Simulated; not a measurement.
## Ir with two functionals, uniaxial strain ε_xx = −4.46 %

The parent structure is Ir in the fcc (Cu type) structure (space group Fm-3m, No. 225; a = 3.871 Å; relaxed with 0.1 eV smearing). Axes: x, y, z lie along the cube axes.

(Cell as relaxed with PBE.)

Levels (PAW, earlier PAW set): PBE (420 eV, without spin-orbit coupling); PBEsol (420 eV, no SOC).

Each level relaxes its own structure.

```tsv
base	PBE	PBEsol
volume per atom	14.50 Å³	14.06 Å³
lattice parameter a	3.871 Å	3.831 Å
band gap	zero	zero
```

Perturbation: the cell is compressed by 4.46 % along x with no lateral relaxation; the atoms relax in the strained cell.

```json
[
 {"quantity": "energy relative to the base (free energy F)", "PBE": "+58 meV/atom", "PBEsol": "+62 meV/atom"},
 {"quantity": "shortest interatomic distance", "PBE": "2.677 Å", "PBEsol": "2.649 Å"},
 {"quantity": "stress (xx, yy, zz, yz, xz, xy; compression positive)", "PBE": "(30.0, 12.4, 12.4, 0.0, 0.0, 0.0) GPa", "PBEsol": "(33.1, 13.8, 13.8, 0.0, 0.0, 0.0) GPa"}
]
```

PBE's energy relative to the base lies 4.0 meV/atom below PBEsol's; PBE's shortest interatomic distance lies 0.028 Å above PBEsol's (1.1 %). Neither level is exact; PBEsol is the comparison here, not a measurement.

Whether these cells are dynamically stable was not tested. All final runs are without spin polarisation.
